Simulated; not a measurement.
We look at the formation energy of Rb3N (P6₃/mcm) from the elements. Reaction: 3 Rb (bcc) + 1/2 N2 (gas) → Rb3N (P6₃/mcm). The sign is products less reactants. The value is per atom of the solid.

Rb3N (P6₃/mcm), 8 atoms in the cell; this is a structure built by hand that this text hasn't matched to a measured one, k-point mesh 6×12×12 on the run's own vectors.
```xyz
8
Lattice="0.0000 0.0000 7.4947 7.7528 0.0000 0.0000 -3.8764 6.7141 0.0000" Properties=species:S:1:pos:R:3 pbc="T T T"
N      0.0000     0.0000     0.0000
N      0.0000     0.0000     3.7473
Rb     2.1377     0.0000     1.8737
Rb     1.0689     1.8513     5.6210
Rb    -1.0689     1.8513     1.8737
Rb     5.6151     0.0000     5.6210
Rb     2.8075     4.8628     1.8737
Rb    -2.8075     4.8628     5.6210
```

Rb (bcc, Im-3m), 1 atom in the cell, k-point mesh 16×16×16 on the run's own vectors. Conventional cell: a = 5.5850 Å, b = 5.5850 Å, c = 5.5850 Å, α = 90.00°, β = 90.00°, γ = 90.00°.

An isolated N2 molecule (singlet) in a box of 11 × 11 × 13 Å.

All numbers come from an electronic-structure code, plane waves with PAW, the program's default PAW set, cutoff 420 eV, 500 eV for r2SCAN. The structures are at rest with PBE+D3(BJ); other levels are single points on them. Neutral cells; Fermi-Dirac smearing of at most 0.10 eV in the solids, energies taken to zero width. The lattices are those relaxed with PBE+D3(BJ), so at other levels the solids can be strained, which adds to the spread. A dispersion term (D3(BJ), or D4 for r2SCAN) was computed beside these levels and is taken off wherever the name lacks it. Nuclei at rest; no vibrational terms. No structure search was made; lower ones may exist.

### Question
Predict the value from PBE+D3(BJ).

### Answer
0.48 eV/atom, for 3 Rb (bcc) + 1/2 N2 (gas) → Rb3N (P6₃/mcm).

### Question
How does the value move with the functional?

### Answer
| Level | value (eV/atom) | less PBE+D3(BJ) |
|---|---|---|
| PBE | 0.53 | 0.05 |
| r2SCAN+D4 | 0.51 | 0.03 |

The levels span 0.05 eV/atom, from PBE+D3(BJ) (0.48) to PBE (0.53).
